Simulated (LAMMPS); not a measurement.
System: a symmetric tilt boundary about [001] in Cu (fcc), boundary plane (15 1 0) of one grain on (15 -1 0) of the other.

Model: classical force field (static), pair style eam, the elements' _u3.eam files (universal-3 set of Foiles, Baskes and Daw), run in LAMMPS.

- boundary energy (lowest found): 0.532 J/m²
- excess volume: 0.08 Å
- Σ: 113
- rotation about the axis: 7.628 °
- disorientation (full cubic symmetry): 7.628 °
- largest excess energy of an atom: 0.32 eV
- lattice constant at 0 K: 3.615 Å
- cost: around 100 core-seconds (rough)

Potential: the _u3.eam files of the LAMMPS distribution; the Cu file's header cites Foiles et al, Phys Rev B, 33, 7983 (1986).
